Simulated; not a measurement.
# Co₃AlN (model structure, started from the cubic perovskite type, Pm-3m, No. 221, 5 atoms in the cell)

The numbers are results of LDA (PAW), not measurements.

Numerical settings: plane-wave cutoff 520 eV, 16×16×16 k mesh, Fermi–Dirac smearing 0.05 eV, spin-polarised with parallel moments, scalar-relativistic PAW data made under PBE.

Cell (relaxed at this level):

```cif
data_AlCo3N
_chemical_formula_sum 'Al1 N1 Co3'
_space_group_name_H-M_alt 'P 1'
_space_group_IT_number 1
_cell_length_a 3.64995
_cell_length_b 3.64995
_cell_length_c 3.64995
_cell_angle_alpha 90.000
_cell_angle_beta 90.000
_cell_angle_gamma 90.000
loop_
_space_group_symop_operation_xyz
  'x, y, z'
loop_
_atom_site_label
_atom_site_type_symbol
_atom_site_fract_x
_atom_site_fract_y
_atom_site_fract_z
_atom_site_occupancy
Al1 Al 0.00000 0.00000 0.00000 1
N1 N 0.50000 0.50000 0.50000 1
Co1 Co 0.00000 0.50000 0.50000 1
Co2 Co 0.50000 0.50000 0.00000 1
Co3 Co 0.50000 0.00000 0.50000 1
```
Starting moments (μB, in the order of the record's atoms Al N Co Co Co): 0.0 0.0 3.0 3.0 3.0.

For Co₃AlN (model structure, started from the cubic perovskite type, Pm-3m, No. 221, 5 atoms in the cell), the band gap is zero (no gap) and the bulk modulus B0 comes out as 229 GPa.

Note: the magnetic order was assumed, not searched for or taken from measurement; the bulk modulus is −V dP/dV from two relaxed cells at ±2 % in volume, between which the magnetic state changes (total moment 0.17 μB per cell in the compressed cell, 1.71 at the relaxed volume, 1.89 in the expanded one), so it holds the effect of the moment's collapse and is not the stiffness of one magnetic state; the moments ended far under their starting size, a low-moment state that need not be the lowest; the relaxation could raise the start's symmetry but not lower it, so the cell can be a saddle point.

The computed numbers hold no vibrational or temperature effects.

A model structure was made by putting elements into a prototype or built by hand; it is no filed structure, need not be a known phase, and can be a saddle point held by its symmetry.

The program is a code for electronic structure.
